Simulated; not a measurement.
Three (110) junctions of the zinc blende or diamond type, all on the lattice of SiC.

Plane-wave PAW runs of the program at 420 eV without spin–orbit coupling: superlattices relaxed at PBE give the line-up of the potential, and HSE06 the edges of the strained bulks, on coarser meshes and at the points of PBE's edges. Conduction edges are the lowest valleys, and lattices are PBE's, which mostly lie over measured ones. Materials are held in the type named, stable or not, and perovskites are cubic and untilted by symmetry.

```tsv
junction	valence offset (eV)	conduction offset (eV)
BP less AlN	+3.60	+0.27
GaN less BP	-2.17	-0.45
```

**Question.** What does the direct junction give for GaN less AlN, and how well does transitivity hold?

**Answer.** Valence +1.06 eV and conduction -0.54 eV. The two steps sum to +1.43 eV for the valence edge, so the direct junction departs by -0.37 eV. The bulk edges cancel in the sum, so the departure lies in the three line-ups (interface dipoles, layer thickness, mesh).
